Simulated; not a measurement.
We consider CaBr₂ (Pnnm, No. 58), described by G0W0@PBEsol+SOC (unnamed code hard PAW, contour deformation, complete-basis limit, spin–orbit shift from PBEsol).

Numerical settings: largest k mesh 2×2×4 (not extrapolated in the mesh).

Cell (measured lattice):

```yaml
crystal:
  lattice:
    - [6.58400, 0.00000, 0.00000]
    - [0.00000, 6.87100, 0.00000]
    - [0.00000, 0.00000, 4.34200]
  atoms:
    - { symbol: Br, position: [0.27500, 0.32500, 0.00000] }
    - { symbol: Br, position: [0.72500, 0.67500, 0.00000] }
    - { symbol: Br, position: [0.77500, 0.17500, 0.50000] }
    - { symbol: Br, position: [0.22500, 0.82500, 0.50000] }
    - { symbol: Ca, position: [0.00000, 0.00000, 0.00000] }
    - { symbol: Ca, position: [0.50000, 0.50000, 0.50000] }
```

Q: Give the computed band gap.

A: 
band gap: 6.92 eV

Note: spin–orbit coupling enters as the shift of the gap found with a semilocal functional; cell and atoms aren't relaxed at this level.

Static lattice: no zero-point or thermal effects.

Computing time: around 2.6 core-hours (rough).
